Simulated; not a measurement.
**Ru on the 1x1 (100) surface of rock-salt TiC (cut with top plane C + Ti), one in a 2x2 cell, started at the site 'top Ti'**

Host crystal: rock-salt TiC, a metal or without a clear band gap (PBE).

Method: PBE (plane waves to 420 eV, PAW).

Slab: 33 atoms, 6.6 Å thick at the start under the adsorbate (thin: gaps and levels are the slab's own); k 5x5x1, smearing 0.1 eV, dipole-corrected; 16 atoms held, the rest relaxed; held to the start's symmetry, so lower structures may exist; spin-polarised, no spin-orbit, no U, no dispersion correction. At the end it is bonded to Ti. In PBE this state lies 2.59 eV over the lowest of the starts that converged ('hollow C-C-Ti-Ti').

```json
{
  "adsorption energy against an atom of hcp Ru": "5.00 eV",
  "work_function_of_the_top_face": "3.68 eV",
  "change_of_the_work_function": "-0.77 eV",
  "change_of_the_step_from_the_bottom_to_the_top_vacuum_level_against_the_clean_slab": "-0.77 eV",
  "energy_released_by_relaxation": "1.05 eV",
  "height of the binding atom over the mean of the host atoms within 0.3 Å of the top one": "1.921 Å",
  "magnetic_moment_of_the_cell": "1.93 μB",
  "nearest_host_atoms_of_the_binding_atom": "Ti at 2.18 Å, C at 2.86 Å, C at 2.86 Å",
  "largest_move_of_a_host_atom": "0.14 Å",
  "cost": "about 70 core-minutes (a rough figure)"
}
```

A negative adsorption energy means that the adsorbate is more stable on the surface than in its reference.
